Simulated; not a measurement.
**Effect of biaxial strain −3.00 %, plane normal [001], relaxed out of plane on KI**

The reference is KI in the rock salt structure (space group Fm-3m, No. 225; a = 7.0056 Å). Axes: x, y, z lie along the cube axes.

Perturbation: biaxial strain −3.00 %, plane normal [001], relaxed out of plane (Cartesian); in-plane vectors clamped, the third vector and the atoms free.

Calculations: PBEsol, PAW, 420 eV (without spin-orbit coupling). k-mesh 8×8×8 (Γ-centred); smearing 0.05 eV (Fermi–Dirac).

The space group changes from Fm-3m (No. 225) to I4/mmm (No. 139) and the shortest interatomic distance falls by 0.105 Å, from 3.503 Å to 3.398 Å. The energy goes up by 9.1 meV/atom and the pressure (mean of the normal stresses, compression positive) rises by 0.816 GPa (0.01 GPa → 0.82 GPa). The band gap increases by 0.11 eV, from 3.87 eV to 3.98 eV and the gap character is still direct at Γ. The electron mass becomes 0.29 mₑ out of plane, 0.32 mₑ in plane (at Γ) (base: 0.32 mₑ (at Γ)) and the valence-band top at Γ (three highest levels, from the VBM) becomes 0.00, 0.00, -0.02 eV (base: 0.00, 0.00, 0.00 eV). The valley order (the lowest conduction-band minima on the path, energy above the VBM, named in the base's zone) changes from Γ 3.87 eV; X along ⟨100⟩ 4.79 eV to Γ 3.98 eV; X along [100] 4.67 eV; X along [001] 4.70 eV and the out-of-plane strain amounts to +0.71 %. The ratio −ε⊥/ε∥ comes out as 0.24 and the mean in-plane stress (compression positive) is +1.2 GPa.

Spin-orbit coupling, missing from the scalar runs, can matter with I. Masses are band curvatures over ±0.01 Å⁻¹ around the edge. No phonon test of stability was made. Labels are those of the standard path for the cell's own space group.
